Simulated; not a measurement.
The parent structure is CsSnI3 in the cubic perovskite structure (space group Pm-3m, No. 221; a = 6.2713 Å). Axes: x, y, z lie along the cube axes.

Structures relaxed with PBE, spin-orbit coupling left out.

Base:

Simulated powder pattern, Co Kα, λ = 1.79026 Å (kinematic, ideal powder, no thermal factors, no anomalous dispersion; the 14 strongest lines at most, above 2 %, up to 2θ = 90°):

```tsv
2θ (°)	I/Imax (%)	hkl
16.41	18	(100)
23.29	19	(110)
28.63	75	(111)
33.17	100	(200)
37.22	9.9	(210)
40.93	8.9	(211)
47.62	73	(220)
50.71	5.2	(221)
56.51	34	(311)
59.27	26	(222)
69.63	12	(400)
76.95	14	(331)
79.33	34	(420)
88.73	27	(422)
```

After one change:

Simulated powder pattern, Co Kα, λ = 1.79026 Å (kinematic, ideal powder, no thermal factors, no anomalous dispersion; the 14 strongest lines at most, above 2 %, up to 2θ = 90°):

```
2θ (°)  I/Imax (%)
------  ----------
16.46           18
23.06          9.6
23.65          9.1
27.97           20
28.95           55
33.27          100
47.13           38
48.39           35
56.83           17
59.99           19
69.86           12
78.66           18
80.55           17
89.52           14
```

Q: Which of these changes matches the shifts?
A) biaxial strain −2.00 %, plane normal [111], relaxed out of plane
B) biaxial strain −2.50 %, plane normal [111], relaxed out of plane
C) biaxial strain −1.50 %, plane normal [111], relaxed out of plane
D) biaxial strain −1.00 %, plane normal [111], relaxed out of plane

A: C, biaxial strain −1.50 %, plane normal [111], relaxed out of plane. Its volume per atom is 48.96 Å³ against 49.33 Å³, and its space group is R-3m (No. 166).

Whether these cells are dynamically stable was not tested. Many cubic perovskites are stable only at high temperature; tilts and polar distortions were not tested.
